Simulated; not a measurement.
**MgSe (F-43m, No. 216, 2 atoms in the cell; start mp-13031; a measured phase of this formula has another space group)**

Calculation: PBE0 (plane waves, PAW).

Numerical settings: plane-wave cutoff 460 eV, 8×8×8 k mesh, Fermi–Dirac smearing 0.01 eV, scalar-relativistic PAW data made under PBE.

Cell (relaxed with PBEsol):

```xyz
2
Lattice="0.0000 2.9685 2.9685 2.9685 0.0000 2.9685 2.9685 2.9685 0.0000" Properties=species:S:1:pos:R:3 pbc="T T T"
Mg     0.0000     0.0000     0.0000
Se     1.4842     1.4842     1.4842
```

```
Property                                 Value
--------  ------------------------------------
band gap  4.29 eV (on the SCF k mesh) (direct)
```

Note: cell and atoms aren't relaxed at this level (pressure 0.4 GPa).

Spin–orbit coupling is not included.

The computed numbers hold no vibrational or temperature effects.

Cost on a shared machine: roughly 80 core-seconds.

A start named mp-… is a Materials Project structure, which need not be a measured phase.
